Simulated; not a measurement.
**AlH3 (R-3c, No. 167, 8 atoms in the cell; start mp-23933)**

The numbers are results of HSE06 (PAW), not measurements.

Settings: plane-wave cutoff 500 eV, 6×6×6 k mesh, gaussian smearing 0.02 eV, scalar-relativistic PAW data made under PBE.

Cell (relaxed with r²SCAN):

AlH3 is taken in the trigonal space group R-3c, hexagonal axes (No. 167), Pearson symbol hR8. Lattice parameters: a = b = 4.433 Å, c = 11.762 Å, α = β = 90.00°, γ = 120.00°. Al on 6b is coordinated by 6 H at 1.708 Å (octahedral). H on 18e has 2 Al at 1.708 Å (bent). (Neighbours: up to the widest gap in distance over summed covalent radii, below 1.35, at either atom; cation-cation and far metal-metal contacts left out.)
(The calculation used a cell of 8 atoms; values per cell refer to that cell.)

| Property | Result |
|---|---|
| band gap | 3.49 eV (on the SCF k mesh) |

Note: cell and atoms aren't relaxed at this level (largest force component 0.02 eV/Å, pressure 0.3 GPa).

The computed numbers hold no vibrational or temperature effects.

It cost around 70 core-seconds (rough) of CPU time.

A start named mp-… is a Materials Project structure, which need not be a measured phase.
